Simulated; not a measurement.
Ru on the 1x1 (110) surface of bcc Ta, one in a 2x2 cell, energies for each (31.2 Å²). Energies are against an atom of hcp Ru, without zero-point or thermal terms; each row is named by its start. No converged result for: 1 more start.

Calculation: PBE (plane waves to 420 eV, PAW).

Model: 17-atom slab, 6.8 Å thick at the start under the adsorbate (thin: gaps and levels are the slab's own), 5x5x1 mesh, Fermi-Dirac 0.1 eV, dipole correction, 8 atoms held, the rest relaxed; each run with such symmetry as its start has; spin-polarised, no spin-orbit, no U, no dispersion correction.

A negative adsorption energy means that the adsorbate is more stable on the surface than in its reference. Heights count from the host atoms within 0.3 Å of the top one.

| starting site | E_ads (eV) | height (Å) | nearest host atom (Å) | bonded to | Δ work function (eV) | lateral drift (Å) | moment (μB) |
|---|---|---|---|---|---|---|---|
| top Ta | 2.05 | 1.86 | Ta 2.20 | 5 Ta | -0.60 | 0.0 | 0.0 |
| bridge Ta-Ta (span 2.9 Å) | 0.67 | 1.81 | Ta 2.37 | 4 Ta | -0.63 | 0.0 | 0.0 |
| bridge Ta-Ta (span 3.3 Å) | -0.07 | 1.69 | Ta 2.46 | 4 Ta | -0.58 | 0.0 | 0.0 |
